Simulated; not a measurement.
Cu on the 1x1 (001) (indexed on the two-atom tetragonal cell) surface of TiAl (cut with top plane Al), one in a 2x2 cell, energies for each (31.9 Å²). Energies are against an atom of fcc Cu, without zero-point or thermal terms; each row is named by its start.

Computed with PBE (plane waves to 420 eV, PAW).

Model: 21-atom slab, 7.9 Å thick at the start under the adsorbate (thin: gaps and levels are the slab's own), 5x5x1 mesh, Fermi-Dirac 0.1 eV, dipole correction, 8 atoms held, the rest relaxed; each run with such symmetry as its start has; no spin, no spin-orbit, no U, no dispersion correction.

A negative adsorption energy means that the adsorbate is more stable on the surface than in its reference. Heights count from the host atoms within 0.3 Å of the top one.

| starting site | E_ads (eV) | height (Å) | nearest host atom (Å) | bonded to | Δ work function (eV) | lateral drift (Å) |
|---|---|---|---|---|---|---|
| top Al | ? | 2.30 | Al 2.28 | Al | -0.40 | 0.0 |
| hollow Al-Al-Al-Al over Ti at depth 1.9 Å | 0.12 | ? | Al 2.45 | 4 Al | ? | 0.0 |
| bridge Al-Al (span 2.8 Å) | 0.77 | ? | Al 2.39 | 2 Al | -0.33 | 0.0 |

Question: Some entries are withheld; supply them.

Answer: 
- top Al, E_ads (eV): 1.21
- hollow Al-Al-Al-Al over Ti at depth 1.9 Å, height (Å): 1.43
- hollow Al-Al-Al-Al over Ti at depth 1.9 Å, Δ work function (eV): 0.18
- bridge Al-Al (span 2.8 Å), height (Å): 1.96
